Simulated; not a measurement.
Input and output of a self-consistent single point for KCrSnS₄ (Pm, 7 atoms in the cell) (unnamed code).

Method: PBEsol, default PAW files made with PBE (plane waves; the unnamed code).

```
CELL_PARAMETERS angstrom
      6.22401     0.00000     0.00000
      0.00000     3.65880     0.00000
     -2.14328     0.00000     7.58150
ATOMIC_POSITIONS crystal
  K  0.64869 0.50000 0.50464
  Cr 0.50334 0.50000 0.99716
  Sn 0.00331 0.00000 0.00208
  S  0.41213 0.00000 0.17369
  S  0.88585 0.50000 0.18620
  S  0.59592 0.00000 0.82235
  S  0.11772 0.50000 0.81475
```
Moments meant for the start (each program seeds them in its own way; μB, in the order of the atoms K Cr Sn S S S S): 0.0 3.0 0.0 0.0 0.0 0.0 0.0.

Reference input (self-consistent single point, DFT, PBEsol, plane waves, default PAW files made with PBE): basis.ecutwfc = 420 eV; kpoints.mp_grid.grid = 3 5 3; hamiltonian.xc = pbesol; hamiltonian.pseudopotentials = {kind: paw} (the program's default PAW files); magnetization.spin_polarized = true; scf.occupations.method = cold; scf.occupations.width = 0.05 eV. This run's input differs from it in these lines:

Unnamed-code input:
```diff
@@ -19,2 +19,3 @@
     grid: [3, 5, 3]
+    shift: [0.0, 0.0, 0.5]
 hamiltonian:
```

Output (repeated stretches shortened):

```
SCF iter   1: F=—  HF=-14361.667220 eV  |F-HF|=—  |Δ(HF+E_count)|=         —  Δρ=2.26e-2 (↑2.14e-2 ↓2.26e-2)  dr2=5.00e0  dr2_m=2.13e-1  M=3.000 μB ∫|m|=3.339 μB  β_m=0.30  ethr=3.10e-3  ⟨swp⟩=10.1  Hψ=5669  notcnv=0
Mixer restart at iter 1: flushing history
all-band conjugate gradients solve this SCF's bands
preconditioner: auto → Resta (q_TF=auto, 2.294 Å⁻¹)
   [... lines left out ...]
SCF iter  12: F=—  HF=-14360.062288 eV  |F-HF|=—  |Δ(HF+E_count)|=   9.52e-6  S|Δr|=    0.00e0  Δρ=7.31e-6 (↑7.31e-6 ↓6.39e-6)  dr2=8.43e-7  dr2_m=4.54e-9  M=3.000 μB ∫|m|=3.483 μB  β_m=0.71  ethr=7.32e-9  ⟨swp⟩=2.0  Hψ=1527  notcnv=0  defer=82
SCF iter  13: F=-14360.062290 eV  HF=-14360.062290 eV  |F-HF|=1.19e-7  |Δ(HF+E_count)|=   2.08e-6  S|Δr|=    0.00e0  Δρ=2.24e-6 (↑2.24e-6 ↓1.49e-6)  dr2=6.18e-8  dr2_m=7.30e-10  M=3.000 μB ∫|m|=3.483 μB  ethr=1.64e-10  ⟨swp⟩=12.1  Hψ=6406  notcnv=0
SCF 1 converged in 13 iterations: F = -14360.062290 eV  dr2 = 6.18e-8
Stability not checked (fill_not_monotonic)
Magnetization: 3.0000 μB (32.0000 up, 29.0000 down)
Absolute magnetization: 3.4788 μB (∫|ρ↑−ρ↓|, with the PAW one-centre terms)
Spin contamination: 0.0713 ħ² per cell (⟨S²⟩ above its minimum at these occupations)
Per-site moments (μB) at R_I (Å): [(-0.0012780610881232399, 1.3153177873819697), (2.6772073405516092, 1.0061280255729759), (0.03761374464706327, 1.0460554136380238), (-0.058941114039841966, 1.0131824920285324), (-0.001551467915334372, [...]
Free energy (F): -14360.062290 eV
Internal energy: -14360.062290 eV  (E = F + TS)
   [... lines left out ...]
Fermi energy:    5.967932 eV
   [... lines left out ...]
  atom   7  S      0.23345899    -0.00000000     0.14665395
--- Stress (GPa, compression-positive) ---
       -1.487542       0.000000       0.002076
        0.000000      -1.564817      -0.000000
        0.002073      -0.000000      -1.521897
  P = ⅓ Tr σ = -1.5248 GPa (-15.248 kbar)
  The stress holds the Pulay correction. Without it, at fixed plane waves, as pw.x and ABINIT print it: P = -1.5513 GPa
```

The run converged in 13 iterations. Against the reference run the free energy stays essentially unchanged (within 1 meV/atom), the pressure stays at -1.52 GPa, the largest force stays at 0.382 eV/Å, the gap on the mesh goes from 0.628 to 0.648 eV and the size of the net moment stays at 0.43 μB/atom.

The starting cell comes from a database of computed structures (which also holds hypothetical and non-ambient phases and stackings), without a prior relaxation at this level. With one magnetic atom in the cell only a parallel order is possible. The unnamed code's pressure includes its estimate of the finite-basis (Pulay) stress. The shifted mesh does not hold Γ, so a gap read on it misses any band edge there.

Cost on one core of a shared machine: roughly 30 s.
